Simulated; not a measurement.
Output of an unnamed-code run (abridged):

```
WARN output.stress: scf.convergence.dr2_threshold = 1e-7 eV (the SCF's general default) is looser than the 4e-10 eV advised for a printed stress (1e-10 eV for …
WARN output.stress: scf.exx.energy_threshold = 1e-6 eV is looser than the 4e-8 eV advised for a stress under a hybrid functional (1e-8 eV for each atom of the …
WARN dft: RAYON_NUM_THREADS=1 ignored (pool sized by the plan → 1); use --threads N
Pseudopotentials: kind: paw
Pseudopotential: Pt, paw, valence charge 18
Pseudopotential: S, paw, valence charge 6
Crystal: 4 atoms, lattice volume = 71.616 Å³
Basis set: ecut = 420 eV, 1377 PW (Γ), exchange–correlation on 48×48×90 points (8 copies of the dense FFT grid, shifted against one another)
Bands: 29, of which v1, the nominal top of the filled ones, is band 24 counted from 1 (23 counted from 0)
Symmetry: 16 space group operations
Space group: P42/mmc (ITA 131), of the structure as read, at distance tolerance 4.2e-5 Å
k-points: 12 of 75
PAW frozen core: Pt, regenerated for the run's functional, and the local potential with it
PAW frozen core: S, regenerated for the run's functional, and the local potential with it
Initial density: superposition of atomic densities (neutral atoms: chi_scale 0, normalization atom), corrected by the library's trained network
Initial wavefunctions: pseudopotential atomic-orbital guess
Eigensolver: davidson
Functional: x = pbe(κ = 0.804, μ = 0.2195149727645171), c = pbe(β = 0.06672455060314922), warm-up for x = pbe(κ = 0.804, μ = 0.2195149727645171) + 0.25 (exact − pbe) at short range (hse, ω = 0.20786987370883472 Å⁻¹), c = pbe(β = [...]
   [... inner SCF lines left out ...]
SCF 1 stopped early in 4 iterations: F = -26851.792385 eV  dr2 = 5.43e-5
Functional: x = pbe(κ = 0.804, μ = 0.2195149727645171) + 0.25 (exact − pbe) at short range (hse, ω = 0.20786987370883472 Å⁻¹), c = pbe(β = 0.06672455060314922); HSE06 as pw.x's `hse` composes it (authors' and Libxc's form: `xc: wpbeh`)
Exchange kernel: α = 0.2500, screened, ω = 0.2079 Å⁻¹, Wigner–Seitz truncation, v(0) = 1041.0052 eV·Å³, q-mesh 5×5×3, nearest image of the exchange supercell L = 17.23 Å, pair-density grid 18×18×30, without the augmentation charges, whose exchange [...]
SCF 2 stopped early in 7 iterations: F = -26857.819026 eV  dr2 = 4.94e-6
hybrid outer 1: dexx = +3.393e-2 eV, tail = 9.13e-5 eV
Exchange kernel: α = 0.2500, screened, ω = 0.2079 Å⁻¹, Wigner–Seitz truncation, v(0) = 1041.0052 eV·Å³, q-mesh 5×5×3, nearest image of the exchange supercell L = 17.23 Å, pair-density grid 18×18×30, without the augmentation charges, whose exchange [...]
SCF 3 converged in 4 iterations: F = -26857.818971 eV  dr2 = 5.91e-9
hybrid outer 2: dexx = +3.021e-6 eV, tail = 8.50e-8 eV, Δε = 3.57e-3 eV (about 1.02e-4 eV left of the loop's levels)
Exchange kernel: α = 0.2500, screened, ω = 0.2079 Å⁻¹, Wigner–Seitz truncation, v(0) = 1041.0052 eV·Å³, q-mesh 5×5×3, nearest image of the exchange supercell L = 17.23 Å, pair-density grid 18×18×30, without the augmentation charges, whose exchange [...]
SCF 4 converged in 2 iterations: F = -26857.818969 eV  dr2 = 4.12e-9
hybrid outer 3: dexx = +3.436e-9 eV, tail = 8.34e-9 eV, Δε = 2.09e-4 eV (about 5.30e-5 eV left of the loop's levels), ΔF = 5.55e-17 eV/Å (tail 5.29e-4)
hybrid SCF converged: 3 outer / 13 inner (+4 warm-up), last move |dexx| = 3.44e-9 eV, tail = 8.34e-9 eV
Stability not checked (fock_operator)
Free energy (F): -26857.818969 eV
Frozen-core exchange: fock
Harris-Foulkes:  -26857.818969 eV  (|F-HF|=2.18e-11)
Internal energy: -26857.818969 eV  (E = F + TS)
E sigma→0 (E₀):  -26857.818969 eV
Fermi energy:    13.137655 eV
--- Per-component energies (eV) ---
  E_band       = -652.157470
  E_kinetic    = 1499.646685
  E_local      = -4763.981231  (includes V_loc(G=0)·N_el)
  E_nonlocal   = 458.233472
  E_hartree    = 1815.662535
  E_xc         = -574.928371
  E_vxc        = -622.344424  (∫ρ·V_xc dr)
  E_exx        = -151.445546  (= α·E_x^exact, valence–valence)
  E_paw        = -20109.323726  (= ΣΔE_a)
  E_vpaw       = -552.146665  (= ΣTr[D̂ρ^β])
  E_aug_tail   = 0.000386  (compensation charges beyond the density's cutoff)
  E_ewald      = -5027.440891
  E_core_change = -4.242283  (= ΣΔE_core)
  E_smearing   = -0.000000  (= −TS)
  E_closure    = 0.000002  (closes the sum)
  Σ components = -26857.818969   (vs F -26857.818969, Δ=-3.64e-12)
--- Forces (eV/Å), atoms counted from 1 ---
  atom   1  Pt    -0.00000000     0.00000000     0.00000000
   [... zero for the other atoms too ...]
  max |Σ_I F_I| component: 3.16e-29 eV/Å
--- Stress (GPa, compression-positive) ---
        5.686646       0.000000       0.000000
        0.000000       5.686646       0.000000
        0.000000       0.000000       6.556810
  P = ⅓ Tr σ = 5.9767 GPa (59.767 kbar)
  The stress holds the Pulay correction. Without it, at fixed plane waves, as pw.x and ABINIT print it: P = 5.9203 GPa
--- Band table (eV; the first three rows and the last of 12) ---
  k-point 0: bands = ["-89.8757", "-89.8756", "-43.1417", "-43.1417", "-43.0486", "-43.0410", "-42.3053", "-42.3053", "-4.6994", "-2.1405", "2.4942", "5.4504", "5.4504", "7.2659", "8.3115", "8.8013", "9.4888", "9.4888", "9.6800", "9.6946", "9.6946", [...]
  k-point 1: bands = ["-89.8757", "-89.8756", "-43.1418", "-43.1418", "-43.0466", "-43.0428", "-42.3053", "-42.3053", "-4.2535", "-3.0723", "3.9946", "5.5300", "5.5300", "6.3840", "8.3298", "8.3298", "8.5358", "8.6747", "9.7628", "9.9002", "9.9336", [...]
  k-point 2: bands = ["-89.8756", "-89.8755", "-43.1510", "-43.1414", "-43.0468", "-43.0407", "-42.3122", "-42.3049", "-4.3773", "-2.2519", "2.9288", "5.5583", "5.6071", "6.6346", "7.7831", "8.4870", "8.9740", "9.1990", "9.6146", "9.6832", "9.7425", [...]
  k-point 11: bands = ["-89.8752", "-89.8751", "-43.1661", "-43.1637", "-43.0401", "-43.0398", "-42.3224", "-42.3218", "-2.7044", "-2.6827", "4.9577", "5.0353", "5.5991", "5.8580", "6.8291", "6.8392", "8.6414", "9.3169", "9.4151", "9.7340", [...]
```

The structure:

```
CELL_PARAMETERS angstrom
      3.44589     0.00000     0.00000
      0.00000     3.44589     0.00000
      0.00000     0.00000     6.03127
ATOMIC_POSITIONS crystal
  Pt 0.50000 0.00000 0.50000
  Pt 0.00000 0.50000 0.00000
  S  0.00000 0.00000 0.75000
  S  0.00000 0.00000 0.25000
```

Question: Write an input that gives this output.

Answer: Other spellings and defaults could give the same log, and not every line can be read from it. The input that was run (DFT, HSE06, plane waves, default PAW files made with PBE):

Unnamed-code input:
```yaml
# PtS
crystal:
  lattice:
    - [3.44588700, 0.00000000, 0.00000000]
    - [0.00000000, 3.44588700, 0.00000000]
    - [0.00000000, 0.00000000, 6.03127400]
  atoms:
    - { symbol: Pt, position: [0.50000000, 0.00000000, 0.50000000] }
    - { symbol: Pt, position: [0.00000000, 0.50000000, 0.00000000] }
    - { symbol: S, position: [0.00000000, 0.00000000, 0.75000000] }
    - { symbol: S, position: [0.00000000, 0.00000000, 0.25000000] }
basis:
  ecutwfc: 420.0
kpoints:
  mp_grid: { grid: [5, 5, 3] }
hamiltonian:
  xc: hse06
  pseudopotentials: { kind: paw }
scf:
  occupations: { method: gaussian, width: 0.01 }
output:
  forces: true
  eigenvalues: true
  stress: true
```

The starting cell comes from a database of computed structures (which also holds hypothetical and non-ambient phases and stackings), without a prior relaxation at this level. Its lattice was rescaled by a random factor within 2.5 % of one. Spin-orbit coupling is off. With a pressure of about 6 GPa the cell is away from its equilibrium volume at this level. The unnamed code's pressure includes its estimate of the finite-basis (Pulay) stress.

The unnamed code is a quantum-chemistry and plane-wave program.
